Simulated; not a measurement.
Given:

End structure of a constructed model of the (111) surface of silicon, (√3x√3)R30° Ge adatom at H3 (bottom of the slab: 3 H on 3 bottom sites):

```
CELL_PARAMETERS angstrom
      5.80181     3.34968     0.00000
     -5.80181     3.34968     0.00000
      0.00000     0.00000    29.00000
ATOMIC_POSITIONS crystal
  Si 0.00000 0.00000 0.33293
  Si 0.33333 0.66667 0.33293
  Si 0.66667 0.33333 0.33293
  Si 0.00000 0.66667 0.36015
  Si 0.33333 0.33333 0.36015
  Si 0.66667 0.00000 0.36015
  Si 0.00000 0.66521 0.44162
  Si 0.33187 0.33333 0.44162
  Si 0.66813 0.00146 0.44162
  Si 0.00000 0.33333 0.47039
  Si 0.33333 0.00000 0.46793
  Si 0.66667 0.66667 0.46793
  Si 0.00000 0.33333 0.55309
  Si 0.33333 0.00000 0.54923
  Si 0.66667 0.66667 0.54923
  Si 0.00000 0.99309 0.57719
  Si 0.34025 0.67358 0.57719
  Si 0.65975 0.33333 0.57719
  Si 0.00000 0.99038 0.65919
  Si 0.34295 0.67629 0.65919
  Si 0.65705 0.33333 0.65919
  Si 0.00000 0.64895 0.68658
  Si 0.31562 0.33333 0.68658
  Si 0.68438 0.01772 0.68658
  H  0.00000 0.99777 0.28107
  H  0.33556 0.66890 0.28107
  H  0.66444 0.33333 0.28107
  Ge 0.00000 0.33333 0.74241
```

Slab: 28 atoms, 12.7 Å thick at the start with caps and adatoms (thin: gaps and levels are the slab's own); k 5x5x1, smearing 0.025 eV, dipole-corrected; single point; on the structure that PBE left under its start's symmetry; spin-polarised, ending with about 0.5 μB a cell, a value that depends on the mesh; orders that need a larger cell were not tried, no spin-orbit, no U. The slab shows no gap on its mesh. The program's check for a lower electronic state was not made. In PBE it lies 0.20 eV a 1x1 cell over the lowest computed structure of the same composition ((√3x√3)R30° Ge adatom at T4).

Task: Predict the work function of the top face from r2SCAN, at the PBE geometry and the start's symmetry run with an electronic-structure code.

Result: 4.41 eV
